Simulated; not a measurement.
Starting structure for a constructed model of the (111) surface of fcc Ag, a layer of Zn in place of the second plane (bottom of the slab: a bare face, its two planes held).

```
CELL_PARAMETERS angstrom
      2.93338     0.00000     0.00000
     -1.46669     2.54038     0.00000
      0.00000     0.00000    28.00000
ATOMIC_POSITIONS crystal
  Ag 0.33333 0.66667 0.29108
  Ag 0.66667 0.33333 0.37662
  Ag 0.00000 0.00000 0.46216
  Ag 0.33333 0.66667 0.54770
  Zn 0.66667 0.33333 0.62831
  Ag 0.00000 0.00000 0.70892
```

The numbers are results of PBE (plane waves to 420 eV, PAW), not measurements.

Set-up: 6 atoms, 11.7 Å thick at the start with caps and adatoms (thin: gaps and levels are the slab's own); mesh 15x15x1; 0.1 eV smearing; dipole correction on; 2 atoms held, the rest relaxed; held to the start's symmetry, so lower structures may exist; no spin, no spin-orbit, no U. Held atoms (counted from 1): 1, 2.

**Question.** Which atoms move most when this structure relaxes, how far, and what energy is gained?

**Answer.** the energy falls by 0.013 eV. In PBE it lies 0.02 eV a 1x1 cell over the lowest computed structure of the same composition (a layer of Zn in place of the third plane). Moves over a fifth of the largest (Å, atoms counted from 1):

| atom | Δx | Δy | Δz |
|---|---|---|---|
| Ag6 | 0.00 | 0.00 | -0.15 |
| Zn5 | 0.00 | 0.00 | -0.08 |

Path of the relaxation:

```csv
step,E − E_final (eV),largest force component (eV/Å)
1,0.013,0.184
2,0.000,0.030
3,0.000,0.008
```
